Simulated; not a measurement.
## A computed series for TaN: pressure series

The reference is TaN (space group P-6m2, No. 187).

Space group P-6m2 (No. 187); a = 2.950 Å, b = 2.950 Å, c = 2.898 Å, α = 90.00°, β = 90.00°, γ = 120.00°

```tsv
atom	site	symmetry	x	y	z
Ta	1b	-6m2	0.0000	0.0000	0.5000
N	1e	-6m2	0.6667	0.3333	0.0000
```

Cell and atoms are relaxed at each pressure.

Levels (PAW, earlier PAW set): PBE (420 eV, scalar-relativistic without spin-orbit coupling); r2SCAN (500 eV, no spin-orbit coupling).

The base cell above is that of PBE; each level relaxes its own structures.

```csv
case,"lattice parameter a, PBE","lattice parameter a, r2SCAN"
pressure −2 GPa,2.956 Å,2.942 Å
pressure −1 GPa,2.953 Å,2.939 Å
pressure 1.8 GPa,2.945 Å,2.931 Å
pressure 4.2 GPa,2.937 Å,2.924 Å
pressure 9 GPa,2.924 Å,2.912 Å
pressure 18 GPa,2.900 Å,2.889 Å
pressure 30 GPa,2.872 Å,2.863 Å
pressure 45 GPa,2.841 Å,2.833 Å
pressure 60 GPa,2.814 Å,2.807 Å
```

PBE lies above r2SCAN in every row, by 0.007 Å to 0.014 Å. They put the cases in the same order.

A case with no gap was solved on a k-mesh chosen for an insulator, which is coarse for it. Load acts through the strain it causes; cell and atoms are relaxed under it. Stability against distortions was not tested. Competing high-pressure phases were not computed. The final runs are not spin-polarised. This is not the structure that TaN has at room temperature and ambient pressure.
